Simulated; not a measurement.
GaN-ML (1×1) on WSe2 (1×1), started at antiparallel, shifted by (1/3,2/3) (WSe2 trigonal-prismatic (1H); facing N atop Se, held by symmetry; GaN-ML a predicted or substrate-bound sheet, here free; layers strained to one cell)

Methods: PBE+D3(BJ) (plane waves to 420 eV, PAW); PBE+D3(BJ) with spin-orbit coupling (plane waves to 420 eV, PAW); HSE06 (plane waves to 420 eV, PAW). Geometries and values that name no level are of the first. Values not marked SOC have no spin–orbit coupling. Its k-point mesh 12×12×1, Fermi–Dirac width 0.01 eV. HSE06 ran on meshes of its own (9×9×1); its edges and gaps are taken over the mesh and over extra points off it, mostly where PBE has its edges. A dipole correction is on.

| Item | Value |
|---|---|
| gap between facing atomic planes | 3.64 Å |
| step of the vacuum level across the stack (top less bottom) | -0.08 eV |
| in-plane strain of GaN-ML against the same sheet relaxed alone | +2.4 % |
| interaction energy of the frozen layers | -18.6 meV/Å² |
| interaction energy without the D3 term at this geometry | +2.8 meV/Å² |
| PBE gap over the mesh and listed points off it | 1.53 eV, indirect (lowest direct gap 1.68 eV) |
| valence and conduction edges under the vacuum level of the lower face | 5.07 and 3.54 eV |
| HSE06 gap at the same geometry | 2.15 eV |
| PBE+SOC gap at the same geometry | 1.29 eV |
| valence and conduction offsets, upper less lower, from the shift of the potential inside the sheets | -0.41 and -0.33 eV |
| pair of offsets from the separate layers' vacuum levels | -0.23 and -0.15 eV |
| alignment | type II (staggered) |

```xyz
5
Lattice="3.2855 0.0000 0.0000 -1.6427 2.8453 0.0000 0.0000 0.0000 24.7100" Properties=species:S:1:pos:R:3 pbc="T T T"
Se     1.6427     0.9484     8.8762
W      0.0000     1.8969    10.5611
Se     1.6427     0.9484    12.2461
Ga     0.0000     0.0000    15.8821
N      1.6427     0.9484    15.8945
```
